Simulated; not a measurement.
The reference is ZnCu2SnSe4 (space group I-4, No. 82; a = 5.764 Å, c = 11.526 Å).

The values are results of PBE, spin-orbit coupling left out, not measurements.

One change was made to it. Results:

The valley order (the lowest conduction-band minima on the path, energy above the VBM, named in the base's zone) goes from Γ 0.03 eV; X (0, 0, 1/2) 0.13 eV; M (1/2, 1/2, 1/2) 0.84 eV to Γ 0.03 eV; X (0, 0, 1/2) 0.18 eV; M (1/2, 1/2, 1/2) 0.88 eV; the volume per atom decreases by 1.12 Å³ (23.93 Å³ → 22.81 Å³).

What was done to the base?
A) pressure 7 GPa
B) pressure 15 GPa
C) pressure 3 GPa

C, pressure 3 GPa. For comparison, the valley order in the other runs: pressure 15 GPa gives Γ 0.09 eV; X (0, 0, 1/2) 0.34 eV; M (1/2, 1/2, 1/2) 0.94 eV; pressure 7 GPa gives Γ 0.02 eV; X (0, 0, 1/2) 0.24 eV; M (1/2, 1/2, 1/2) 0.91 eV.

The levels and masses belong to the bands next to the band gap. Load acts through the strain it causes; cell and atoms are relaxed under it. Stability against distortions was not tested. No other phases were tried under pressure. The final runs are not spin-polarised.
